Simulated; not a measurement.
**Report: zincblende AlN (F-43m), hydrostatic pressure**

Cell and atoms are relaxed with PBEsol to each stress (compression positive); bands and masses by PBE with spin-orbit coupling, rigid bands (plane waves, PAW).

```xyz
2
Lattice="0.0000 2.1889 2.1889 2.1889 0.0000 2.1889 2.1889 2.1889 0.0000" Properties=species:S:1:pos:R:3 pbc="T T T"
Al     0.0000     0.0000     0.0000
N      1.0944     1.0944     1.0944
```

```
stress (GPa)  ln(V/V₀) (%)  gap (eV)  mean mₑ*
------------  ------------  --------  --------
-13.50                7.85     3.270      0.39
-9.00                 4.94     3.288      0.39
-4.50                 2.34     3.303      0.38
0                        0     3.317      0.38
4.50                 -2.16     3.328      0.38
9.00                 -4.15     3.337      0.38
18.00                -7.74     3.353      0.37
```

 Masses are conductivity masses at 300 K in electron masses, harmonic means over x, y and z.

Q: Estimate the bulk modulus from the two loads next to zero.

A: B ≈ −Δp/Δln V = 9.00 GPa/4.50 % = 200 GPa (PBEsol), a mean over this interval.

Q: How fast does the gap move on either side of zero load?

A: Under tension, (3.270 − 3.317) eV over -13.50 GPa = 3 meV/GPa, or about -0.6 eV per unit ln V; under compression, (3.353 − 3.317) eV over 18.00 GPa = 2 meV/GPa, or about -0.5 eV per unit ln V. The two slopes part by 1 meV/GPa; gaps are resolved to about 0.01 eV, which allows 1 meV/GPa, so these rows don't tell them apart.

Masses are those of dilute carriers in rigid bands with one relaxation time, without polarons. Third decimals of gaps are kept for the arithmetic. Every relaxation keeps the zincblende phase (space group F-43m under this load), so a transition, a distortion that breaks the symmetry or fracture can't show.

AlN (F-43m) is not the form stable at room temperature and pressure; it is a metastable, high-pressure, high- or low-temperature or hypothetical form.
